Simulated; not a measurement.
Functionals compared on a constructed model of the (100) surface of fcc Ni, ferromagnetic, with the Mn moments started against the host's, a pseudomorphic layer of Mn in the host's stacking (bottom of the slab: a bare face, its two planes held), in the program (plane waves, PAW). The structure was relaxed with PBE; the other rows are single points on it. Cutoff 420 eV.

Set-up: 7 atoms, 10.9 Å thick at the start; mesh 15x15x1; 0.1 eV smearing; dipole correction on; 2 atoms held, the rest relaxed; held to the start's symmetry, so lower structures may exist; spin-polarised, ending with a net moment of about 0.6 μB a cell in size (Mn at −3.1 μB and the Ni plane under it at −0.3 μB, against 0.4 to 0.8 μB on the other Ni planes); orders that need a larger cell were not tried, no spin-orbit, no U. In PBE it lies 0.09 eV a 1x1 cell over the lowest computed structure of the same composition (the same layer of Mn, run from other starting moments). These notes are the PBE run's.

| functional | work function of the top face (eV) | magnetic moment of the cell (μB) | rough cost of the single point |
|---|---|---|---|
| PBE | 4.46 | 0.58 | – |
| RPBE | ___ | 0.77 | about 3 core-minutes (a rough figure) |

Problem. What belongs in the gaps?

Solution. 
- RPBE, work function of the top face (eV): 4.27

The program is an electronic-structure code.
